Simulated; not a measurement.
Point defects in Ag

Consider a 12-atom supercell of Ag in the fcc (Cu type) structure (space group Fm-3m, No. 225; a = 4.149 Å) at its relaxed geometry.

One neutral defect a cell, atoms relaxed at fixed cell.

Levels (PAW): PBE (420 eV, scalar-relativistic without spin-orbit coupling); r2SCAN (500 eV, no spin-orbit coupling).

The base cell above is that of PBE; each level relaxes its own structures.

```csv
case,"pressure, PBE","pressure, r2SCAN"
H interstitial (started 2.07 Å from the nearest host atom in PBE and 2.05 Å in r2SCAN),1.2 GPa,1.5 GPa
Ag vacancy,-1.9 GPa,-2.4 GPa
Au on a Ag site,0.0 GPa,0.1 GPa
```

The two levels differ by at most about 0.5 GPa. They put the cases in the same order.

The cell is small, so the values are those of an ordered compound at a high defect concentration; dilute-limit values will differ. All final runs are without spin polarisation.
